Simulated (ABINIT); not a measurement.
```
CELL_PARAMETERS angstrom
      3.90998     0.00000     0.00000
      0.00000     3.90998     0.00000
      0.00000     0.00000     3.90998
ATOMIC_POSITIONS crystal
  Nb 0.00000 0.00000 0.00000
  Zn 0.50000 0.00000 0.50000
  Zn 0.00000 0.50000 0.50000
  Zn 0.50000 0.50000 0.00000
```

Level of theory: PBEsol, PAW (JTH v2.0 PBE PAW, files made for PBE) (plane waves; ABINIT).

The set-up and first iterations of an ABINIT log for NbZn₃ (Pm-3m, 4 atoms in the cell):

```
 DATASET    1 : space group Pm -3 m (#221); Bravais cP (primitive cubic)

 DATASET    2 : space group Pm -3 m (#221); Bravais cP (primitive cubic)

 -outvars: echo values of preprocessed input variables --------
            acell      1.0000000000E+00  1.0000000000E+00  1.0000000000E+00 Bohr
             ecut      3.00000000E+01 Hartree
           enunit           2
           getden1          0
           getden2          1
             iscf1         17
             iscf2         -2
              ixc     -116133
           jdtset        1    2
           kptopt1          1
           kptopt2         -5
         kptrlatt        7    0    0      0    7    0      0    0    7
          kptrlen1     5.17215395E+01
          kptrlen2     3.00000000E+01
            natom           4
            nband1         33
            nband2         37
           nbdbuf1          0
           nbdbuf2          2
           ndtset           2
   [... lines left out ...]
           useylm           1
             xred      0.0000000000E+00  0.0000000000E+00  0.0000000000E+00
                       5.0000000000E-01  0.0000000000E+00  5.0000000000E-01
                       0.0000000000E+00  5.0000000000E-01  5.0000000000E-01
                       5.0000000000E-01  5.0000000000E-01  0.0000000000E+00
            znucl       41.00000   30.00000

== DATASET  1 ==================================================================

 Real(R)+Recip(G) space primitive vectors, cartesian coordinates (Bohr,Bohr^-1):
 R(1)=  7.3887914  0.0000000  0.0000000  G(1)=  0.1353401  0.0000000  0.0000000
 R(2)=  0.0000000  7.3887914  0.0000000  G(2)=  0.0000000  0.1353401  0.0000000
 R(3)=  0.0000000  0.0000000  7.3887914  G(3)=  0.0000000  0.0000000  0.1353401
 Unit cell volume ucvol=  4.0338543E+02 bohr^3
 Angles (23,13,12)=  9.00000000E+01  9.00000000E+01  9.00000000E+01 degrees

 Coarse grid specifications (used for wave-functions):

 getcut: wavevector=  0.0000  0.0000  0.0000  ngfft=  40  40  40
         ecut(hartree)=     30.000   => boxcut(ratio)=   2.19564

 Fine grid specifications (used for densities):

 getcut: wavevector=  0.0000  0.0000  0.0000  ngfft=  54  54  54
         ecut(hartree)=     60.000   => boxcut(ratio)=   2.09594

   1.97944117E+03                                ecore*ucvol(ha*bohr**3)

_setup2: Arith. and geom. avg. npw (full set) are    3165.641    3165.628
--- !BeginCycle
solver: {iscf: 17, nstep: 50, nline: 4, wfoptalg: 10, }
tolerances: {tolvrs: 1.00E-10, }
...

     iter   Etot(hartree)      deltaE(h)  residm     nres2
 ETOT  1  -248.01037814235    -2.480E+02 1.003E+01 1.361E+01
 ETOT  2  -250.47967183153    -2.469E+00 5.064E-01 1.066E+01
 ETOT  3  -250.45721441422     2.246E-02 2.563E-01 1.476E+00
 ETOT  4  -250.45862817934    -1.414E-03 5.684E-02 1.582E+00
 ETOT  5  -250.45644939087     2.179E-03 2.437E-02 7.353E-02
```

Question: How does the run end?

Answer: The run ended unconverged in one of its stages. The self-consistent stage converges, so its total energy and stress stand. The band-structure stage after it stops at its limit of 50 iterations, with the bands at X still above the residual threshold that was set. The log goes on:

```
   [... 16 lines left out ...]
 ETOT 22  -250.45794683627     5.002E-12 3.171E-04 8.029E-10
 ETOT 23  -250.45794683627    -2.558E-13 5.117E-04 4.437E-10
 ETOT 24  -250.45794683627     1.734E-12 2.041E-04 1.277E-10
 ETOT 25  -250.45794683626     1.563E-12 4.804E-04 2.832E-11
 At SCF step   25       nres2   =  2.83E-11 < tolvrs=  1.00E-10 =>converged.

 Cartesian components of stress tensor (hartree/bohr^3)
  sigma(1 1)=  1.14708709E-04  sigma(3 2)=  0.00000000E+00
  sigma(2 2)=  1.14708709E-04  sigma(3 1)=  0.00000000E+00
  sigma(3 3)=  1.14708709E-04  sigma(2 1)=  0.00000000E+00

 ----iterations are completed or convergence reached----

 reduced coordinates (array xred) for    4 atoms
       0.000000000000      0.000000000000      0.000000000000
       0.500000000000      0.000000000000      0.500000000000
       0.000000000000      0.500000000000      0.500000000000
       0.500000000000      0.500000000000      0.000000000000
 cartesian forces (eV/Angstrom) at end:
    1     -0.00000000000000    -0.00000000000000    -0.00000000000000
    2     -0.00000000000000    -0.00000000000000    -0.00000000000000
    3     -0.00000000000000    -0.00000000000000    -0.00000000000000
   [... lines left out ...]
 Fermi (or HOMO) energy (hartree) =   0.43386   Average Vxc (hartree)=  -0.42375
 Fermi (or HOMO) energy (eV) =  11.80605   Average Vxc (eV)= -11.53092
total_energy        : -2.50457943188954E+02
-Cartesian components of stress tensor (GPa)         [Pressure= -3.3748E+00 GPa]
 Unit cell volume ucvol=  4.0338543E+02 bohr^3
   [... lines left out ...]

 scprqt:  WARNING -
  nstep=   50 was not enough non-SCF iterations to converge;
  maximum residual=  1.749E-07 exceeds tolwfr=  1.000E-12

 ----iterations are completed or convergence reached----

 reduced coordinates (array xred) for    4 atoms
       0.000000000000      0.000000000000      0.000000000000
       0.500000000000      0.000000000000      0.500000000000
       0.000000000000      0.500000000000      0.500000000000
       0.500000000000      0.500000000000      0.000000000000

 Calculation completed.
```

The starting cell comes from a database of computed structures (which also holds hypothetical and non-ambient phases and stackings), without a prior relaxation at this level. The potentials were made for another functional than the one used.

The run was DFT, PBEsol, plane waves, PAW (JTH v2.0 PBE PAW, files made for PBE). Main settings of its input:

* **pseudos**: [Nb.GGA_PBE-JTH.xml, Zn.GGA_PBE-JTH.xml]
* **ecut**: 60 Ry
* **pawecutdg**: 120 Ry
* **pawxcdev**: 0
* **ixc**: -116133
* **occopt**: 3
* **tsmear**: 0.1 eV
* **ngkpt**: 7 7 7
* **nshiftk**: 1
* **shiftk**: 0 0 0
* **potentials**: JTH v2.0 PBE PAW
* **nband**: 33
